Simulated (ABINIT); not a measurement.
Input and output of a self-consistent single point for a sheet of ZrSe2 (3 atoms in the cell) (ABINIT).

Method of the run: PBE, norm-conserving pseudopotentials (PseudoDojo nc-sr-05 PBE standard) (plane waves; ABINIT).

```xyz
3
Lattice="3.7367 0.0000 0.0000 -1.8684 3.2361 0.0000 0.0000 0.0000 17.0999" Properties=species:S:1:pos:R:3 pbc="T T T"
Zr     0.0000     0.0000     8.5499
Se     0.0000     2.1574    10.0999
Se     1.8684     1.0787     7.0000
```

Reference input (self-consistent single point, DFT, PBE, plane waves, norm-conserving pseudopotentials (PseudoDojo nc-sr-05 PBE standard)): pseudos = [Zr.upf, Se.upf]; ecut = 43 Ha; occopt = 7; tsmear = 0.00499791 Ha; ngkpt = 7 7 1; nshiftk = 1; shiftk = 0 0 0; potentials = PseudoDojo nc-sr-05 PBE standard; nband = 29; kptopt = 1; nstep = 100; toldfe = 1e-09 Ha. This run's input differs from it in these lines:

```diff
@@ -21,3 +21,3 @@
 kptopt 1
-ngkpt 7 7 1
+ngkpt 4 4 1
 nshiftk 1
```

Log, with long lists cut:

```
--- !BeginCycle
solver: {iscf: 7, nstep: 100, nline: 4, wfoptalg: 0, }
tolerances: {toldfe: 1.00E-09, }
...

     iter   Etot(hartree)      deltaE(h)  residm     vres2
 ETOT  1  -288.30056664257    -2.883E+02 1.858E+00 2.113E+04
 ETOT  2  -292.92992855020    -4.629E+00 1.221E-02 3.054E+03
 ETOT  3  -293.19730863907    -2.674E-01 4.999E-03 1.703E+03
 ETOT  4  -293.21811098229    -2.080E-02 4.445E-02 1.027E+03
 ETOT  5  -293.22584949484    -7.739E-03 4.261E-03 8.426E+02
   [... 29 lines left out ...]
 ETOT 35  -293.23570732885    -2.924E-09 6.087E-08 4.349E-04
 ETOT 36  -293.23570732995    -1.109E-09 2.114E-08 1.304E-05
 ETOT 37  -293.23570732991     4.974E-11 4.677E-09 3.363E-06
 ETOT 38  -293.23570732990     5.684E-12 2.491E-09 2.175E-06
 At SCF step   38, etot is converged :
  for the second time, diff in etot=  5.684E-12 < toldfe=  1.000E-09

 Cartesian components of stress tensor (hartree/bohr^3)
  sigma(1 1)= -6.81577445E-05  sigma(3 2)=  0.00000000E+00
  sigma(2 2)= -6.81577445E-05  sigma(3 1)=  0.00000000E+00
  sigma(3 3)= -4.97661628E-05  sigma(2 1)=  1.24720834E-14

 ----iterations are completed or convergence reached----

 reduced coordinates (array xred) for    3 atoms
       0.000000000000      0.000000000000      0.500000000002
       0.333333333333      0.666666666667      0.590640000000
       0.666666666667      0.333333333333      0.409360000003
 cartesian forces (eV/Angstrom) at end:
    1      0.00000000000000     0.00000000000000    -0.00000000000000
    2      0.00000000000000     0.00000000000000     0.61123895355356
   [... lines left out ...]
 Fermi (or HOMO) energy (eV) =  -1.38181   Average Vxc (eV)=  -4.23188
   [... lines left out ...]
total_energy        : -2.93235707329900E+02
total_energy_eV     : -7.97934939361251E+03
band_energy         : -4.96407115110266E+01
...

-Cartesian components of stress tensor (GPa)         [Pressure=  1.8249E+00 GPa]
- sigma(1 1)= -2.00526974E+00  sigma(3 2)=  0.00000000E+00
- sigma(2 2)= -2.00526974E+00  sigma(3 1)=  0.00000000E+00
- sigma(3 3)= -1.46417081E+00  sigma(2 1)=  3.66941301E-10

 Calculation completed.
```

The run converged in 38 iterations. Against the reference run the free energy rises by 36.5 meV/atom, the largest force goes from 0.630 to 0.611 eV/Å and the gap on the mesh goes from 0.485 to 0.407 eV.

The starting cell was generated: these elements placed on a structure prototype, without a prior relaxation; it need not be a known phase or ordering of this composition. Its lattice was rescaled in the plane by a random factor within 2.5 % of one.

Cost on one core of a shared machine: roughly 2 min.
